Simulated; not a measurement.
Given:

End structure of the (110) surface of orthorhombic SrSnO3 in its 1x1 cell (cut with top plane 2 Sn, bottom plane 2 Sn), relaxed from an ideal cut (the real face may reconstruct), outermost plane spacing 0.83 Å in the ideal cut (one of several cuts of this face), with 2 Sn a cell over the bulk's ratio (in the relaxation 10 O–Sr bonds formed):

```yaml
crystal:
  lattice:
    - [5.77578, 0.00000, 0.00000]
    - [0.00000, 10.03265, 0.00000]
    - [0.00000, 0.00000, 28.00000]
  atoms:
    - { symbol: Sn, position: [0.00329, 0.17023, 0.28784] }
    - { symbol: Sn, position: [0.50330, 0.67025, 0.28784] }
    - { symbol: O, position: [0.20661, 0.28939, 0.33280] }
    - { symbol: Sr, position: [0.00326, 0.50370, 0.34284] }
    - { symbol: O, position: [0.07936, 0.00843, 0.33262] }
    - { symbol: O, position: [0.70687, 0.78933, 0.33278] }
    - { symbol: O, position: [0.22195, 0.71279, 0.33257] }
    - { symbol: O, position: [0.57932, 0.50836, 0.33256] }
    - { symbol: Sr, position: [0.50332, 0.00360, 0.34284] }
    - { symbol: O, position: [0.72172, 0.21272, 0.33251] }
    - { symbol: Sn, position: [0.00318, 0.83686, 0.37053] }
    - { symbol: Sn, position: [0.50314, 0.33684, 0.37050] }
    - { symbol: O, position: [0.28476, 0.45268, 0.41522] }
    - { symbol: Sr, position: [0.50294, 0.67022, 0.41429] }
    - { symbol: O, position: [0.43927, 0.16960, 0.41519] }
    - { symbol: O, position: [0.78474, 0.95267, 0.41523] }
    - { symbol: O, position: [0.28636, 0.88838, 0.41518] }
    - { symbol: O, position: [0.93918, 0.66958, 0.41519] }
    - { symbol: Sr, position: [0.00300, 0.17028, 0.41428] }
    - { symbol: O, position: [0.78634, 0.38843, 0.41514] }
    - { symbol: Sn, position: [0.00331, 0.50355, 0.45878] }
    - { symbol: Sn, position: [0.50328, 0.00357, 0.45879] }
    - { symbol: O, position: [0.21954, 0.62087, 0.49994] }
    - { symbol: Sr, position: [0.00357, 0.83695, 0.50002] }
    - { symbol: O, position: [0.07070, 0.33693, 0.49998] }
    - { symbol: O, position: [0.71934, 0.12083, 0.50000] }
    - { symbol: O, position: [0.21934, 0.05307, 0.50000] }
    - { symbol: O, position: [0.57070, 0.83697, 0.50002] }
    - { symbol: Sr, position: [0.50357, 0.33695, 0.49998] }
    - { symbol: O, position: [0.71954, 0.55303, 0.50006] }
    - { symbol: Sn, position: [0.00328, 0.17033, 0.54121] }
    - { symbol: Sn, position: [0.50331, 0.67034, 0.54122] }
    - { symbol: O, position: [0.28634, 0.78546, 0.58486] }
    - { symbol: Sr, position: [0.50300, 0.00362, 0.58572] }
    - { symbol: O, position: [0.43918, 0.50432, 0.58481] }
    - { symbol: O, position: [0.78636, 0.28551, 0.58482] }
    - { symbol: O, position: [0.28474, 0.22122, 0.58477] }
    - { symbol: O, position: [0.93927, 0.00430, 0.58481] }
    - { symbol: Sr, position: [0.00294, 0.50367, 0.58571] }
    - { symbol: O, position: [0.78476, 0.72122, 0.58478] }
    - { symbol: Sn, position: [0.00314, 0.83706, 0.62950] }
    - { symbol: Sn, position: [0.50318, 0.33704, 0.62947] }
    - { symbol: O, position: [0.22172, 0.96118, 0.66749] }
    - { symbol: Sr, position: [0.00332, 0.17030, 0.65716] }
    - { symbol: O, position: [0.07932, 0.66553, 0.66744] }
    - { symbol: O, position: [0.72195, 0.46110, 0.66743] }
    - { symbol: O, position: [0.20687, 0.38457, 0.66722] }
    - { symbol: O, position: [0.57936, 0.16546, 0.66738] }
    - { symbol: Sr, position: [0.50326, 0.67020, 0.65716] }
    - { symbol: O, position: [0.70661, 0.88451, 0.66720] }
    - { symbol: Sn, position: [0.00330, 0.50365, 0.71216] }
    - { symbol: Sn, position: [0.50329, 0.00367, 0.71216] }
```

Slab: 52 atoms, O30Sn12Sr10, 11.8 Å thick at the start; k 5x3x1, smearing 0.025 eV, dipole-corrected; single point; on the structure that PBE left under its start's symmetry; no spin, no spin-orbit, no U.

Task: Give the ionisation potential (bulk valence edge below the top vacuum level) at the level r2SCAN, at the PBE geometry.

Result: 6.11 eV
